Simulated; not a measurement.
```yaml
crystal:
  lattice:
    - [8.42950, 0.00000, 0.00000]
    - [0.00000, 4.21475, 0.00000]
    - [0.00000, 0.00000, 33.87159]
  atoms:
    - { symbol: S, position: [0.25000, 0.00000, 0.99775] }
    - { symbol: P, position: [0.75000, 0.00000, 0.99534] }
    - { symbol: In, position: [0.25000, 0.50000, 0.04380] }
    - { symbol: In, position: [0.75000, 0.50000, 0.03654] }
    - { symbol: P, position: [0.99499, 0.50000, 0.08395] }
    - { symbol: P, position: [0.50501, 0.50000, 0.08395] }
    - { symbol: In, position: [0.00197, 0.00000, 0.12786] }
    - { symbol: In, position: [0.49803, 0.00000, 0.12786] }
    - { symbol: P, position: [0.25000, 0.00000, 0.17233] }
    - { symbol: P, position: [0.75000, 0.00000, 0.17126] }
    - { symbol: In, position: [0.25000, 0.50000, 0.21618] }
    - { symbol: In, position: [0.75000, 0.50000, 0.21525] }
    - { symbol: P, position: [0.99868, 0.50000, 0.25963] }
    - { symbol: P, position: [0.50132, 0.50000, 0.25963] }
    - { symbol: In, position: [0.99852, 0.00000, 0.30355] }
    - { symbol: In, position: [0.50148, 0.00000, 0.30355] }
    - { symbol: P, position: [0.25000, 0.00000, 0.34687] }
    - { symbol: P, position: [0.75000, 0.00000, 0.34804] }
    - { symbol: In, position: [0.25000, 0.50000, 0.39063] }
    - { symbol: In, position: [0.75000, 0.50000, 0.39215] }
    - { symbol: P, position: [0.00342, 0.50000, 0.43529] }
    - { symbol: P, position: [0.49658, 0.50000, 0.43529] }
    - { symbol: In, position: [0.98560, 0.00000, 0.47899] }
    - { symbol: In, position: [0.51440, 0.00000, 0.47899] }
    - { symbol: S, position: [0.25000, 0.00000, 0.52120] }
    - { symbol: P, position: [0.75000, 0.00000, 0.52493] }
    - { symbol: Mg, position: [0.25000, 0.50000, 0.56272] }
    - { symbol: Mg, position: [0.75000, 0.50000, 0.56493] }
    - { symbol: S, position: [0.00568, 0.50000, 0.60310] }
    - { symbol: S, position: [0.49432, 0.50000, 0.60310] }
    - { symbol: Mg, position: [0.00318, 0.00000, 0.64232] }
    - { symbol: Mg, position: [0.49682, 0.00000, 0.64232] }
    - { symbol: S, position: [0.25000, 0.00000, 0.68246] }
    - { symbol: S, position: [0.75000, 0.00000, 0.68031] }
    - { symbol: Mg, position: [0.25000, 0.50000, 0.72137] }
    - { symbol: Mg, position: [0.75000, 0.50000, 0.71968] }
    - { symbol: S, position: [0.99739, 0.50000, 0.75962] }
    - { symbol: S, position: [0.50261, 0.50000, 0.75962] }
    - { symbol: Mg, position: [0.99703, 0.00000, 0.79875] }
    - { symbol: Mg, position: [0.50297, 0.00000, 0.79875] }
    - { symbol: S, position: [0.25000, 0.00000, 0.83648] }
    - { symbol: S, position: [0.75000, 0.00000, 0.83913] }
    - { symbol: Mg, position: [0.25000, 0.50000, 0.87532] }
    - { symbol: Mg, position: [0.75000, 0.50000, 0.87855] }
    - { symbol: S, position: [0.00621, 0.50000, 0.91606] }
    - { symbol: S, position: [0.49379, 0.50000, 0.91606] }
    - { symbol: Mg, position: [0.99969, 0.00000, 0.95532] }
    - { symbol: Mg, position: [0.50031, 0.00000, 0.95532] }
```

All values below come from PBE (plane waves to 420 eV, PAW). Scalar-relativistic, without spin–orbit coupling; PBE gaps are too small against experiment. Its k-point mesh 3×6×1, Fermi–Dirac width 0.01 eV.

Problem. This cell holds two materials in layers. Name them, and give its gap.

Solution. A (001) superlattice of 6 double layers of InP and 6 of MgS (both in the zinc blende type), in-plane lattice that of InP; at each interface one plane holds the two anions half and half, in a 2x1 pattern; the cell holds S12P12In12Mg12 (MgS held in this type, which need not be the stable form).
```
Property                                                             Result
------------------------------------------------------------------  -------
PBE gap of the superlattice over the mesh and listed points off it  0.69 eV
```
